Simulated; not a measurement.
Worked example: self-consistent single point of La2O3 (P3m1, 5 atoms in the cell) in the unnamed code.

Computed with PBE (plane waves, PAW; the unnamed code).

```
La2O3
1.0
    1.97985    -3.42920     0.00000
    1.97985     3.42920     0.00000
    0.00000     0.00000     6.16065
La O
2 3
Direct
  0.33333   0.66667   0.25512
  0.66667   0.33333   0.75300
  0.00000   0.00000   0.00000
  0.33333   0.66667   0.64700
  0.66667   0.33333   0.35300
```

Reference input (self-consistent single point, DFT, PBE, plane waves, default PAW files): basis.ecutwfc = 30.9 Ry; kpoints.mp_grid.grid = 7 7 4; hamiltonian.xc = pbe; hamiltonian.pseudopotentials = {kind: paw} (the program's default PAW files); scf.occupations.method = fermi_dirac; scf.occupations.width = 0.0037 Ry. This run's input differs from it in these lines:

Unnamed-code input:
```diff
@@ -14,3 +14,3 @@
 kpoints:
-  mp_grid: { grid: [7, 7, 4] }
+  mp_grid: { grid: [15, 15, 9] }
 hamiltonian:
```

Output (repeated stretches shortened):

```
SCF iter   1: F=—  HF=-14212.051096 eV  |F-HF|=—  |Δ(HF+E_count)|=         —  Δρ=2.34e-3  dr2=4.57e-3  ethr=1.77e-3  ⟨swp⟩=5.3  Hψ=24451  notcnv=0
all-band conjugate gradients solve this SCF's bands
preconditioner: auto → Resta (q_TF=auto, 2.413 Å⁻¹)
SCF iter   2: F=—  HF=-14212.051777 eV  |F-HF|=—  |Δ(HF+E_count)|=   6.81e-4  Δρ=1.48e-3  dr2=1.02e-3  ethr=1.14e-5  ⟨swp⟩=2.2  Hψ=11607  notcnv=0  defer=24
   [... lines left out ...]
SCF iter   4: F=—  HF=-14212.052392 eV  |F-HF|=—  |Δ(HF+E_count)|=   2.06e-4  Δρ=1.04e-4  dr2=9.12e-6  ethr=9.64e-7  ⟨swp⟩=2.7  Hψ=8551  notcnv=0  defer=24
SCF iter   5: F=—  HF=-14212.052343 eV  |F-HF|=—  |Δ(HF+E_count)|=   4.97e-5  Δρ=7.35e-5  dr2=4.12e-6  ethr=2.28e-8  ⟨swp⟩=2.0  Hψ=8811  notcnv=0  defer=24
SCF iter   6: F=—  HF=-14212.052342 eV  |F-HF|=—  |Δ(HF+E_count)|=   3.33e-7  Δρ=2.52e-5  dr2=4.34e-7  ethr=1.03e-8  ⟨swp⟩=2.0  Hψ=8519  notcnv=0  defer=25
SCF iter   7: F=-14212.052342 eV  HF=-14212.052342 eV  |F-HF|=4.86e-8  |Δ(HF+E_count)|=   1.03e-7  Δρ=6.50e-6  dr2=3.58e-8  ethr=2.50e-10  ⟨swp⟩=13.6  Hψ=26612  notcnv=0
SCF 1 converged in 7 iterations: F = -14212.052342 eV  dr2 = 3.58e-8
Free energy (F): -14212.052342 eV
Internal energy: -14212.052342 eV  (E = F + TS)
E sigma→0 (E₀):  -14212.052342 eV
Fermi energy:    11.347928 eV
--- Forces (eV/Å), atoms counted from 1 ---
  atom   1  La    -0.00000000     0.00000000    -0.57385859
  atom   2  La     0.00000000    -0.00000000     0.40561443
  atom   3  O     -0.00000000     0.00000000    -0.03381385
  atom   4  O      0.00000000    -0.00000000    -0.04951924
  atom   5  O      0.00000000     0.00000000     0.25155194
--- Stress (GPa, compression-positive) ---
       -0.508766      -0.000000       0.000000
       -0.000000      -0.508766       0.000000
        0.000000       0.000000       0.588718
  P = ⅓ Tr σ = -0.1429 GPa (-1.429 kbar)
  The stress holds the Pulay correction. Without it, at fixed plane waves, as pw.x and ABINIT print it: P = -0.5610 GPa
```

The run converged in 7 iterations. Against the reference run the free energy stays essentially unchanged (within 1 meV/atom), the pressure stays at -0.14 GPa, the largest force stays at 0.574 eV/Å and the gap on the mesh goes from 3.759 to 3.685 eV.

The starting cell has typed, rounded lattice constants, without a prior relaxation at this level. Its lattice was rescaled by up to half a per cent. One atom was moved a little off its site on purpose. The unnamed code's pressure includes its estimate of the finite-basis (Pulay) stress.
